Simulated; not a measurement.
A structure of diamond-type Si, (111) cell, strained to Ge (held in plane at the lattice of Ge) off equilibrium:

```yaml
crystal:
  lattice:
    - [4.07496, 0.00000, 0.00000]
    - [-2.03748, 3.52902, 0.00000]
    - [0.00000, 0.00000, 9.11869]
  atoms:
    - { symbol: Si, position: [0.00000, 0.00000, 0.00000] }
    - { symbol: Si, position: [0.00000, 0.00000, 0.25000] }
    - { symbol: Si, position: [0.33333, 0.66667, 0.33333] }
    - { symbol: Si, position: [0.33333, 0.66667, 0.58333] }
    - { symbol: Si, position: [0.66667, 0.33333, 0.66667] }
    - { symbol: Si, position: [0.66667, 0.33333, 0.91667] }
```

Computed with PBE (plane waves to 420 eV, PAW). Spin–orbit coupling is left out. Its k-point mesh 9×9×4, Fermi–Dirac width 0.01 eV.

Problem. What forces act on the atoms (eV/Å, in the order given), and what is the pressure?

Solution. 
```tsv
atom	Fx	Fy	Fz
Si1	0.000	0.000	-0.969
Si2	0.000	0.000	0.969
Si3	0.000	0.000	-0.969
Si4	0.000	0.000	0.969
Si5	0.000	0.000	-0.969
Si6	0.000	0.000	0.969
```

Pressure: -4.13 GPa.
